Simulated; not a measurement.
The reference is HfS$_{2}$ in the CdI2 type structure (space group P-3m1, No. 164; a = 3.630 Å, c = 5.879 Å; layered, stacked along the Cartesian z axis).

Calculations: r2SCAN+rVV10, no spin-orbit coupling.

Base values:

| Item | Value |
|---|---|
| In-plane lattice parameter a | 3.630 Å |
| Shortest interatomic distance | 2.542 Å |

Now apply this change: a free-standing slab of 1 layer (3 atoms, 3 a layer) is cut normal to the stacking axis, with 15 Å of vacuum and the in-plane cell relaxed.

Question: How does this affect the in-plane lattice parameter a, excess energy per area of both faces, thickness between the outermost nuclei and shortest interatomic distance?

Answer: The in-plane lattice parameter a rises by 0.0043 Å to 3.635 Å; the excess energy per area of both faces (slab less bulk energy over the cell's area: twice a surface energy) comes out as 0.29 J/m²; the thickness between the outermost nuclei comes out as 2.87 Å; the shortest interatomic distance is nearly the same (2.542 Å against 2.543 Å).

The excess energy carries the mismatch between the slab's and the bulk's meshes. Stability against distortions was not tested.
